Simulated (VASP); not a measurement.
## GaN: stress against strain

GaN (zinc blende, F-43m, 11.120 Å³/atom and stress up to 0.18 GPa in the relaxed cell, cube axes along x, y and z) under a strain ε along a cube axis (axis z), the other axes held. LDA in VASP (plane waves, PAW), 600 eV, 12×12×12 Γ-centred mesh, Gaussian smearing 0.05 eV; ions are relaxed, or left where forces stay under 0.02 eV/Å, within the symmetry of each cell. Stress is positive for a compressed cell.

Here s stands for strain and y for stress zz.

| strain (%) | stress zz (GPa) |
|---|---|
| -3.00 | ? |
| -1.50 | 4.17 |
| -1.00 | 2.71 |
| -0.50 | 1.26 |
| 0.00 | -0.18 |
| 0.50 | -1.61 |
| 1.00 | -3.03 |
| 1.50 | -4.43 |

Fit y of the 7 rows that show it with a straight line. Means: s 0, y -0.159. About the means, the sum of products is -20.075 and the sum of squares of s is 7.0000; the slope is their ratio. Least squares gives y = -0.159 - 2.8679·s. Residuals (row less fit): 0.027, 0.001, -0.015, -0.021, -0.017, -0.003, 0.031; standard error 0.023 (degrees of freedom: 5). The slope gives the elastic constant C11 = 286.8 ± 0.9 GPa (± standard error of the fit, which holds the terms cut off).

Estimate the missing y (s = -3.00); what did the run itself give?

y = -0.159 - 2.8679 × (-3.0) = 8.445 GPa. The calculation gives 8.64 GPa, 0.195 GPa above the prediction (1.5 % of the range of y in the table). The row lies outside the fitted rows, so this is an extrapolation. From the scatter of the fitted rows alone, a prediction at this place has a standard error of 0.036 GPa, so the miss is 5.4 times that.

A polynomial of degree 2 through the 12 other runs of the series gives 8.64 there, so most of the miss is curvature that the fit leaves out. GaN is here a metastable form; wurtzite is the usual one. Rows are the converged runs of the series near zero and its far end, less any whose ions stayed unrelaxed beside relaxed ones; series whose fitted rows scatter by over a few per cent of the range, as at a crossing or softening among them, aren't shown in this form. Most that stay on the fit to the last digits aren't either.
